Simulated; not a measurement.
Data:

End structure of Cl on the 1x1 (101) surface of anatase TiO2 (cut with top plane O), one in a 2x1 cell, started at the site 'top O #2':

```yaml
crystal:
  lattice:
    - [7.59752, 0.00000, 0.00000]
    - [1.89938, 5.20899, 0.00000]
    - [0.00000, 0.00000, 28.50000]
  atoms:
    - { symbol: O, position: [0.14089, 0.43645, 0.33526] }
    - { symbol: O, position: [0.64089, 0.43645, 0.33526] }
    - { symbol: Ti, position: [0.06428, 0.74287, 0.36727] }
    - { symbol: Ti, position: [0.56428, 0.74287, 0.36727] }
    - { symbol: O, position: [0.28898, 0.84409, 0.35911] }
    - { symbol: O, position: [0.78898, 0.84409, 0.35911] }
    - { symbol: O, position: [0.46828, 0.12690, 0.38395] }
    - { symbol: O, position: [0.96828, 0.12690, 0.38395] }
    - { symbol: Ti, position: [0.19890, 0.20438, 0.38398] }
    - { symbol: Ti, position: [0.69890, 0.20438, 0.38398] }
    - { symbol: O, position: [0.11103, 0.55589, 0.41952] }
    - { symbol: O, position: [0.61103, 0.55589, 0.41952] }
    - { symbol: O, position: [0.21927, 0.12291, 0.45736] }
    - { symbol: O, position: [0.71927, 0.12291, 0.45736] }
    - { symbol: Ti, position: [0.13360, 0.46240, 0.48967] }
    - { symbol: Ti, position: [0.63494, 0.45952, 0.48922] }
    - { symbol: O, position: [0.36414, 0.54295, 0.49081] }
    - { symbol: O, position: [0.86412, 0.54161, 0.49131] }
    - { symbol: O, position: [0.04178, 0.83128, 0.50912] }
    - { symbol: O, position: [0.54237, 0.83135, 0.50948] }
    - { symbol: Ti, position: [0.27249, 0.91193, 0.50990] }
    - { symbol: Ti, position: [0.77171, 0.91153, 0.51139] }
    - { symbol: O, position: [0.18681, 0.25029, 0.54226] }
    - { symbol: O, position: [0.68501, 0.25035, 0.54225] }
    - { symbol: O, position: [0.29332, 0.82141, 0.58054] }
    - { symbol: O, position: [0.79837, 0.82122, 0.58253] }
    - { symbol: Ti, position: [0.20363, 0.17065, 0.61487] }
    - { symbol: Ti, position: [0.70620, 0.17341, 0.61469] }
    - { symbol: O, position: [0.43161, 0.25953, 0.61473] }
    - { symbol: O, position: [0.93523, 0.25653, 0.61511] }
    - { symbol: O, position: [0.11524, 0.54172, 0.64129] }
    - { symbol: O, position: [0.61365, 0.53850, 0.64125] }
    - { symbol: Ti, position: [0.34545, 0.63647, 0.63315] }
    - { symbol: Ti, position: [0.83212, 0.64156, 0.63789] }
    - { symbol: O, position: [0.26537, 0.94488, 0.66417] }
    - { symbol: O, position: [0.74773, 0.96176, 0.66512] }
    - { symbol: Cl, position: [0.99129, 0.48103, 0.71700] }
```

Slab: 37 atoms, 9.4 Å thick at the start under the adsorbate (thin: gaps and levels are the slab's own); k 3x4x1, smearing 0.01 eV, dipole-corrected; 14 atoms held, the rest relaxed; no symmetry held; spin-polarised, ending with about 1.0 μB a cell; orders that need a larger cell were not tried, no spin-orbit, no U, no dispersion correction. At the end it is bonded to Ti. In PBE it is, or lies within 0.03 eV of, the lowest of the starts that converged.

A negative adsorption energy means that the adsorbate is more stable on the surface than in its reference.

Q: What adsorption energy against ½ Cl2(g) does PBE give?

A: 0.91 eV

Q: What is the computed change of the step from the bottom to the top vacuum level, against the clean slab (PBE)?

A: 0.46 eV

Q: Predict the gap of the slab on its k-mesh from PBE.

A: 0.88 eV

Q: Estimate the highest filled level below the top vacuum level that PBE returns for this input.

A: 7.85 eV
